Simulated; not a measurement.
Start of a relaxation of (SiC)4/(GaN)4 wurtzite (10-10) superlattice on SiC (SiC held in this type, which need not be the stable form):

```
CELL_PARAMETERS angstrom
      3.09193     0.00000     0.00000
      0.00000     5.07423     0.00000
      0.00000     0.00000    22.15646
ATOMIC_POSITIONS crystal
  Si 0.00000 0.00000 0.00000
  C  0.00000 0.37600 0.00000
  Si 0.50000 0.50000 0.04028
  C  0.50000 0.87600 0.04028
  Si 0.50000 0.00000 0.12085
  C  0.50000 0.37600 0.12085
  Si 0.00000 0.50000 0.16114
  C  0.00000 0.87600 0.16114
  Si 0.00000 0.00000 0.24171
  C  0.00000 0.37600 0.24171
  Si 0.50000 0.50000 0.28199
  C  0.50000 0.87600 0.28199
  Si 0.50000 0.00000 0.36256
  C  0.50000 0.37600 0.36256
  Si 0.00000 0.50000 0.40284
  C  0.00000 0.87600 0.40284
  Ga 0.00000 0.00000 0.48618
  N  0.00000 0.37600 0.48618
  Ga 0.50000 0.50000 0.52923
  N  0.50000 0.87600 0.52923
  Ga 0.50000 0.00000 0.61532
  N  0.50000 0.37600 0.61532
  Ga 0.00000 0.50000 0.65837
  N  0.00000 0.87600 0.65837
  Ga 0.00000 0.00000 0.74447
  N  0.00000 0.37600 0.74447
  Ga 0.50000 0.50000 0.78752
  N  0.50000 0.87600 0.78752
  Ga 0.50000 0.00000 0.87362
  N  0.50000 0.37600 0.87362
  Ga 0.00000 0.50000 0.91667
  N  0.00000 0.87600 0.91667
```

All values below come from PBE (plane waves to 420 eV, PAW). Spin–orbit coupling is left out. Its k-point mesh 8×5×1, Fermi–Dirac width 0.01 eV.

Held fixed: cell quantities a, b, angles; free forces relaxed under 0.02 eV/Å.

**Question.** What does it relax into, and how much energy is released?

**Answer.** The energy falls by 0.695 eV, and the end has space group Pmc2_1, which the start had and the run cannot lower.

```
CELL_PARAMETERS angstrom
      3.09193     0.00000     0.00000
      0.00000     5.07423     0.00000
      0.00000     0.00000    22.08050
ATOMIC_POSITIONS crystal
  Si 0.00000 0.99329 0.99934
  C  0.00000 0.36121 0.00214
  Si 0.50000 0.48643 0.04067
  C  0.50000 0.86230 0.03820
  Si 0.50000 0.98794 0.11991
  C  0.50000 0.36352 0.12165
  Si 0.00000 0.48726 0.16167
  C  0.00000 0.86323 0.16014
  Si 0.00000 0.98726 0.24117
  C  0.00000 0.36323 0.24270
  Si 0.50000 0.48794 0.28294
  C  0.50000 0.86352 0.28120
  Si 0.50000 0.98643 0.36218
  C  0.50000 0.36230 0.36464
  Si 0.00000 0.49329 0.40350
  C  0.00000 0.86121 0.40071
  Ga 0.00000 0.00116 0.48490
  N  0.00000 0.39109 0.48184
  Ga 0.50000 0.51153 0.52869
  N  0.50000 0.89252 0.53225
  Ga 0.50000 0.01059 0.61550
  N  0.50000 0.39210 0.61254
  Ga 0.00000 0.51140 0.65807
  N  0.00000 0.89241 0.66089
  Ga 0.00000 0.01140 0.74477
  N  0.00000 0.39241 0.74196
  Ga 0.50000 0.51059 0.78734
  N  0.50000 0.89210 0.79030
  Ga 0.50000 0.01153 0.87416
  N  0.50000 0.39252 0.87060
  Ga 0.00000 0.50116 0.91795
  N  0.00000 0.89109 0.92100
```
